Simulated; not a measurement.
**Response to strain in AlN**

The reference is AlN in the zinc blende structure (space group F-43m, No. 216; a = 4.4032 Å). Axes: x, y, z lie along the cube axes.

Strains are applied to the cell and any free atomic positions relax; under biaxial strain the out-of-plane vector relaxes too.

Computed with PBE (plane waves to 420 eV, PAW, scalar-relativistic without spin-orbit coupling).

Notes on the quantities. energy relative to the base: free energy F; pressure: mean of the normal stresses, compression positive.

| variant | gap character | energy relative to the base | pressure | smallest direct gap |
|---|---|---|---|---|
| base | indirect, Γ → X | 0 meV/atom | 0.0 kbar | 3.98 eV |
| biaxial strain +1.21 %, plane normal [001], relaxed out of plane | indirect, Γ → M | +2.6 meV/atom | -20.9 kbar | 3.81 eV |
| biaxial strain +2.35 %, plane normal [111], relaxed out of plane | indirect, Γ → F | +17 meV/atom | -68.3 kbar | 3.47 eV |
| isotropic strain −1.26 % | indirect, Γ → X | +9.5 meV/atom | 78.9 kbar | 4.31 eV |
| isotropic strain −1.17 % | indirect, Γ → X | ? | ? | ? |
| isotropic strain −1.12 % | indirect, Γ → X | +7.5 meV/atom | 69.5 kbar | 4.27 eV |
| uniaxial strain ε_yy = −1.47 % | indirect, Γ → M | +2.0 meV/atom | 29.2 kbar | 4.06 eV |
| uniaxial strain ε_yy = +1.31 % | indirect, Γ → X | +1.6 meV/atom | -24.6 kbar | 3.84 eV |
| tensor shear ε_yz = +3.77 % | indirect, Γ → X | +34 meV/atom | 4.0 kbar | 3.52 eV |
| tensor shear ε_xy = −2.45 % | indirect, Γ → X | +14 meV/atom | 1.6 kbar | 3.71 eV |

### Question
Some entries are withheld; estimate them.

### Answer

- isotropic strain −1.17 %, energy relative to the base: +8.2 meV/atom
- isotropic strain −1.17 %, pressure: 72.8 kbar
- isotropic strain −1.17 %, smallest direct gap: 4.29 eV

No phonon test of stability was made. This is not the structure that AlN has at room temperature and ambient pressure. Labels are those of the standard path for the cell's own space group.

The program is a quantum-chemistry and plane-wave code.
